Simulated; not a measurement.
Starting geometry of a relaxation of a model of amorphous Si₂₁Ge₃O₄₈, as a machine-learned potential (CHGNet) left it. It is a model cell: composition and starting density were chosen by hand, and all elements were melted together.

```xyz
72
Lattice="10.2092 0.0000 0.0000 0.0000 10.2092 0.0000 0.0000 0.0000 10.2092" Properties=species:S:1:pos:R:3 pbc="T T T"
Si     6.1578     7.2475     9.2728
Si     4.1325     7.6463     3.4934
Si     7.1512     6.6528     3.9275
Si     8.2775     2.0350     8.7587
Si     3.5715     5.4792     1.5597
Si     4.0127     3.6576     6.4709
Si    10.0329     9.1358     0.3507
Si     0.1859     1.6570     0.5061
Si     5.4143     8.9474     6.9617
Si     5.3761     1.2702     7.9726
Si     4.2704     0.3203     2.4277
Si    10.1299     4.2066     9.3216
Si     6.5464     2.2740     2.3353
Si     9.1684     0.6556     2.7134
Si     9.2241     8.7414     4.7940
Si     1.6147     5.5069     6.9538
Si     3.9313     3.0296     3.5350
Si     1.3350     6.6145     4.2747
Si     9.5816     9.7280     7.6256
Si     0.8284     6.1724     1.1488
Si     4.0193     9.2972     9.9741
Ge     6.7241     5.1787     1.2119
Ge     2.2695     8.6780     7.6430
Ge     6.0608     6.0264     6.4836
O      3.7766     9.1506     6.9146
O      2.2567     5.5539     0.5811
O      9.5514    10.2035     4.1460
O      0.9879     9.8204     7.2892
O      7.9740     8.0605     3.9802
O      5.6742     0.9596     1.8535
O      4.3483     2.4101     7.4584
O      0.3403     7.8350     4.6299
O      5.8731     0.2962     6.7204
O      3.4025     1.5655     3.0244
O      5.5535     6.8664     3.6600
O      6.9916     3.4068     1.2091
O      8.8147     1.5396     0.0096
O      2.9671     4.6479     7.2082
O      0.8176     2.9371     9.9239
O      0.8580     0.2092     0.1296
O      5.8083     6.0026     8.2308
O      8.8785     8.9198     6.3868
O      9.9189     5.2308     0.3868
O      1.7797     7.0831     7.2374
O      1.1420     5.4056     5.3785
O      6.4235     8.4870     8.2005
O      3.5021     9.9044     1.1592
O      0.1116     1.7009     2.1439
O      8.7399     3.6032     8.6868
O      4.6480     0.3351     9.1050
O      8.9915     1.0497     7.6550
O      7.5633     5.6559     2.6944
O      9.3289     8.9595     9.0714
O      3.3372     4.2957     2.6833
O      5.3238     4.5163     6.0425
O      5.0579     8.0406    10.1977
O      6.6732     1.9810     8.6261
O      2.8773     7.1971     4.4636
O      3.4001     3.1175     5.0648
O      7.8594     1.5825     2.9861
O      5.5782     3.0402     3.4267
O      4.9902     5.1616     0.8348
O      9.0553     9.6138     1.6092
O      3.5929     7.0205     2.0924
O      0.5140     7.7282     0.7787
O      7.4527     5.9123     5.3843
O      0.9033     6.0491     2.7915
O      5.5292     7.6559     5.9693
O      2.6883     8.6289     9.3232
O      4.4017     9.2661     3.4854
O      7.2184     6.5135     0.0937
O      0.5640     4.9456     8.0445
```

Level of theory: PBE, scalar-relativistic without spin-orbit coupling (plane waves to 420 eV, PAW). Sampling: the zone centre alone; Fermi-Dirac width 0.02 eV; no spin polarisation. The cell may change its volume and shape.

Cut-offs for bonds: Si-Si 2.60 Å, Si-Ge 2.70 Å, Si-O 1.90 Å, Ge-Ge 2.81 Å, Ge-O 2.23 Å, O-O 1.58 Å. Two cations that share two anions don't count as bonded, nor two that share one unless they lie closer than Si-Si 2.38 Å, Si-Ge 2.47 Å, Ge-Ge 2.57 Å.

Q: What does the relaxation do?

A: The energy falls by 12 meV/atom in 14 steps, and the largest force component goes from 0.33 to 0.012 eV/Å. The run converged. The volume changes by +2.5 %, to 1091.0 Å³ (the energy change holds a step of up to some meV/atom where a fresh plane-wave basis is taken at the new cell). Stress components of up to 0.1 GPa stay. Mean coordination at one set of cut-offs (metal atoms count anions alone where O, N, F or Cl are present): Si 4.00 to 4.00, Ge 4.00 to 4.00, O 2.00 to 2.00.

Q: Which 6 atoms move most, and how (Å, apart from the cell's own change and a common shift)?

A: 
| atom | dx | dy | dz |
|---|---|---|---|
| O55 | -0.79 | 0.53 | -0.10 |
| O44 | 0.69 | -0.24 | 0.02 |
| O38 | -0.41 | -0.61 | -0.01 |
| O31 | 0.41 | 0.31 | 0.05 |
| O66 | -0.39 | -0.23 | 0.01 |
| O59 | 0.25 | -0.32 | 0.05 |
